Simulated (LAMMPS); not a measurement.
LAMMPS 22 Jul 2025, classical MD, BKS: SiO2, 5184 atoms.

| Property | Value |
|---|---|
| task | MD, nve |
| potential | BKS |
| copies of the repeat unit | 6×6×6 |
| shape (slab and sphere leave vacuum in the box) | bulk |
| steps | 200 |
| timestep | 1 fs |
| neighbor skin | 2 Å |
| neigh_modify | every 1 delay 0 check yes |
| thermo | 50 |
| kspace_style | pppm |
| pair cutoff | 8 Å |
| newton | on (default) |
| atom_modify sort (bins of 2 Å where set) | 1000 (default) |
| comm_style | brick (default) |
| box | 43.8 × 43.8 × 43.8 Å |
| start | generated ideal β-cristobalite lattice, warmed in an untimed run |

All runs start from one configuration, warmed at this fixed volume for 1000 steps under a thermostat at 900 K. The reference run has a mean temperature of 886 K and a mean pressure of -0.4 GPa.

The reference run has kspace_accuracy = 1e-08, kspace_modify order 7; it is not itself proven converged. Each setting ran once; only counts and results are compared.

Settings tried, all else as in the reference:
- kspace_accuracy = 0.0001
- kspace_accuracy = 0.0001, kspace_modify order 4
- kspace_accuracy = 0.0001, kspace_modify diff ad
- kspace_accuracy = 0.0001, kspace_modify order 3

**Question.** Which settings reproduce the reference to 1.0 meV/atom in energy, 10 meV/Å in forces on 48 atoms (largest component)?

**Answer.** Within it: kspace_accuracy = 0.0001, kspace_modify order 4; kspace_accuracy = 0.0001, kspace_modify diff ad; kspace_accuracy = 0.0001; kspace_accuracy = 0.0001, kspace_modify order 3. No setting lies outside.

```
setting                                          k-space grid  energy against the reference  difference in forces on 48 atoms (largest component)
-----------------------------------------------  ------------  ----------------------------  ----------------------------------------------------
the reference                                     135×135×135                             —                                                     —
kspace_accuracy = 0.0001, kspace_modify order 4      60×60×60                +0.18 meV/atom                                             1.5 meV/Å
kspace_accuracy = 0.0001, kspace_modify diff ad      54×54×54                +0.18 meV/atom                                             1.5 meV/Å
kspace_accuracy = 0.0001                             36×36×36                +0.10 meV/atom                                             2.3 meV/Å
kspace_accuracy = 0.0001, kspace_modify order 3   108×108×108                +0.24 meV/atom                                             2.5 meV/Å
```

Total energies are compared; such shifts often cancel in part in energy differences. Energies and forces are those of the first step; by LAMMPS's own estimate the reference reaches a relative force accuracy of 4e-07. The tolerance is a choice made for this comparison.
